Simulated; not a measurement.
# MgO under a change: biaxial strain +1.16 %, plane normal [110], relaxed out of plane

Base system: MgO in the rock salt structure (space group Fm-3m, No. 225; a = 4.254 Å). Axes: x, y, z lie along the cube axes.

Perturbation: tensile biaxial strain of 1.16 % in the plane normal to [110], as in epitaxy on a mismatched substrate; the out-of-plane cell vector and the atoms relax.

Method: DFT with PBE, PAW potentials and a 420 eV plane-wave cutoff, no spin-orbit coupling, earlier PAW set. Γ-centred 13×13×13 mesh, Fermi–Dirac width 0.05 eV.

| quantity | base | changed | shift |
|---|---|---|---|
| volume per atom | 9.63 Å³ | 9.81 Å³ | +0.18 Å³ |
| space group | Fm-3m (No. 225) | Immm (No. 71) | – |
| shortest interatomic distance | 2.127 Å | 2.135 Å | +0.008 Å |
| energy relative to the base (free energy F) | 0 meV/atom | +2.8 meV/atom | +2.8 meV/atom |
| pressure (mean of the normal stresses, compression positive) | 0.00 GPa | -2.66 GPa | -2.66 GPa |
| band gap | 4.46 eV | 4.23 eV | -0.23 eV |
| gap character | direct at Γ | direct at Γ | – |
| electron mass | 0.34 mₑ (at Γ) | 0.33 mₑ (at Γ) | – |
| valence-band top at Γ (three highest levels, from the VBM) | 0.00, 0.00, 0.00 eV | 0.00, -0.04, -0.12 eV | – |
| out-of-plane strain | – | -0.44 % | – |
| ratio −ε⊥/ε∥ | – | 0.38 | – |
| mean in-plane stress (compression positive) | – | -4.0 GPa | – |

Final structure (turned so that z lies along the plane normal):

```
CELL_PARAMETERS angstrom
      0.00000     0.00000    -2.99516
     -1.52162     2.15190    -1.49758
      1.52162     2.15190    -1.49758
ATOMIC_POSITIONS crystal
  Mg 0.50000 0.50000 0.50000
  O  0.00000 0.00000 0.00000
```

A biaxial case was relaxed in a doubled cell and then solved in the primitive one. Effective masses come from finite differences of ±0.01 Å⁻¹. No phonon test of stability was made. Labels are those of the standard path for the cell's own space group.
